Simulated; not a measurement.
Base system: PbTe in the rock salt structure (space group Fm-3m, No. 225; a = 6.569 Å). Axes: x, y, z lie along the cube axes.

Calculations: PBE, no spin-orbit coupling.

Base values:

| Property | Result |
|---|---|
| Band gap | 0.83 eV |

Now apply this change: tensor shear ε_xy = +2.00 % (engineering shear γ = 0.0400); the atoms relax in the strained cell.

Q: Predict the new energy relative to the base.

A: The energy rises by 2.5 meV/atom.

Q: How does this affect the stress?

A: The stress (xx, yy, zz, yz, xz, xy; compression positive) comes out as (0.01, 0.01, -0.02, 0.00, 0.00, -0.57) GPa.

Q: What happens to the band gap?

A: The band gap drops by 0.19 eV to 0.64 eV.

Spin-orbit coupling, missing from the scalar runs, can matter with Pb and Te. Stability against distortions was not tested.
